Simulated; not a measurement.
**A computed series for Li2O2: pressure series**

Base system: Li2O2 (space group P6_3/mmc, No. 194; with O–O pairs, as in a peroxide).

```
Li2O2
1.0
    3.12306     0.00000     0.00000
   -1.56153     2.70465     0.00000
    0.00000     0.00000     7.56467
Li O
4 4
Direct
  0.00000   0.00000   0.00000
  0.00000   0.00000   0.50000
  0.33333   0.66667   0.25000
  0.66667   0.33333   0.75000
  0.33333   0.66667   0.64933
  0.66667   0.33333   0.35067
  0.66667   0.33333   0.14933
  0.33333   0.66667   0.85067
```

Cell and atoms are relaxed at each pressure.

All numbers come from Kohn–Sham DFT with the PBEsol functional, run with PAW and 420 eV plane waves, without spin-orbit coupling.

```json
[
 {"pressure (GPa)": "-2", "volume per atom (Å³/atom)": "8.211"},
 {"pressure (GPa)": "-1", "volume per atom (Å³/atom)": "?"},
 {"pressure (GPa)": "0", "volume per atom (Å³/atom)": "7.987"},
 {"pressure (GPa)": "0.7", "volume per atom (Å³/atom)": "7.916"},
 {"pressure (GPa)": "1.5", "volume per atom (Å³/atom)": "7.838"},
 {"pressure (GPa)": "3", "volume per atom (Å³/atom)": "7.703"},
 {"pressure (GPa)": "5", "volume per atom (Å³/atom)": "7.540"},
 {"pressure (GPa)": "10", "volume per atom (Å³/atom)": "7.195"}
]
```

### Question
Fit the third-order Birch–Murnaghan form P(V) = (3B₀/2)[(V₀/V)^(7/3) − (V₀/V)^(5/3)]·[1 + (3/4)(B₀′ − 4)((V₀/V)^(2/3) − 1)] (squares taken in P) to the rows shown and predict the withheld row.

### Answer
Least squares on the printed values gives V₀ = 7.987 Å³/atom, B₀ = 76.8 GPa, B₀′ = 4.2; this predicts 8.095 Å³/atom, and the run gives 8.094 Å³/atom, in agreement.

Load acts through the strain it causes; cell and atoms are relaxed under it. Stability against distortions was not tested. No other phases were tried under pressure.
